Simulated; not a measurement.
Antifluorite Na2O was calculated with PBE (plane waves, PAW).

Numerical settings: plane-wave cutoff 520 eV, 10×10×10 k mesh, Fermi–Dirac smearing 0.01 eV, scalar-relativistic PAW data made under PBE.

Cell (measured lattice):

```cif
data_Na8O4
_chemical_formula_sum 'Na8 O4'
_space_group_name_H-M_alt 'Fm-3m'
_space_group_IT_number 225
_space_group_name_Hall '-F 4 2 3'
_cell_length_a 5.55000
_cell_length_b 5.55000
_cell_length_c 5.55000
_cell_angle_alpha 90.000
_cell_angle_beta 90.000
_cell_angle_gamma 90.000
loop_
_atom_site_label
_atom_site_type_symbol
_atom_site_symmetry_multiplicity
_atom_site_Wyckoff_symbol
_atom_site_fract_x
_atom_site_fract_y
_atom_site_fract_z
_atom_site_occupancy
Na1 Na 8 c 0.25000 0.25000 0.25000 1
O1 O 4 a 0.00000 0.00000 0.00000 1
```
(The calculation used a cell of 3 atoms; values per cell refer to that cell.)

Task: Predict the band gap and smallest direct gap on the k points sampled.

Result: 
- band gap: 1.98 eV
- smallest direct gap on the k points sampled: 1.98 eV

Note: cell and atoms aren't relaxed at this level (pressure 1.0 GPa).

Computed values are for the static lattice.
